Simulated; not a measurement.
## A computed series for Ga2O3: pressure series

The parent structure is Ga2O3 (space group C2/m, No. 12).

Space group C2/m (No. 12); a = 12.2547 Å, b = 3.0389 Å, c = 5.8078 Å, α = 90.00°, β = 103.81°, γ = 90.00°

| atom | site | symmetry | x | y | z |
|---|---|---|---|---|---|
| Ga | 4i | m | 0.0905 | 0.0000 | 0.7948 |
| Ga | 4i | m | 0.1587 | 0.5000 | 0.3145 |
| O | 4i | m | 0.1642 | 0.0000 | 0.1091 |
| O | 4i | m | 0.1733 | 0.0000 | 0.5635 |
| O | 4i | m | 0.4963 | 0.0000 | 0.2562 |
(The calculation used a cell of 10 atoms; values per cell refer to that cell.)

Cell and atoms are relaxed at each pressure. Between 15 and 22.5 GPa the relaxation goes over to a distinctly different, denser structure of the same space group (a falls from 11.81 to 10.69 Å while c grows from 5.72 to 6.05 Å), so the rows at 22.5 and 30 GPa don't continue the compression of the parent structure.

All numbers come from r2SCAN/PAW, scalar-relativistic without spin-orbit coupling, earlier PAW set.

Notes on the quantities. enthalpy: H = E + PV relative to the base's energy.

```
change             shortest interatomic distance  smallest direct gap  band gap       enthalpy
-----------------  -----------------------------  -------------------  --------  -------------
base                                     1.833 Å              3.07 eV   3.03 eV              –
pressure −2 GPa                          1.838 Å              2.97 eV   2.94 eV  -0.13 eV/atom
pressure −1 GPa                          1.836 Å              3.02 eV   2.99 eV  -0.07 eV/atom
pressure 0.9 GPa                               …              3.11 eV   3.08 eV  +0.06 eV/atom
pressure 2.1 GPa                         1.828 Å              3.16 eV   3.13 eV  +0.14 eV/atom
pressure 4.5 GPa                         1.823 Å              3.26 eV   3.23 eV  +0.29 eV/atom
pressure 9 GPa                           1.814 Å              3.44 eV   3.41 eV  +0.58 eV/atom
pressure 15 GPa                          1.804 Å              3.67 eV   3.65 eV  +0.95 eV/atom
pressure 22.5 GPa                        1.814 Å              3.93 eV         …  +1.39 eV/atom
pressure 30 GPa                          1.798 Å              4.13 eV   4.10 eV  +1.81 eV/atom
```

Question: Complete the table.

Answer: 
- pressure 0.9 GPa, shortest interatomic distance: 1.831 Å
- pressure 22.5 GPa, band gap: 3.91 eV

Load acts through the strain it causes; cell and atoms are relaxed under it. Whether these cells are dynamically stable was not tested. High-pressure phases of other space groups were not computed.
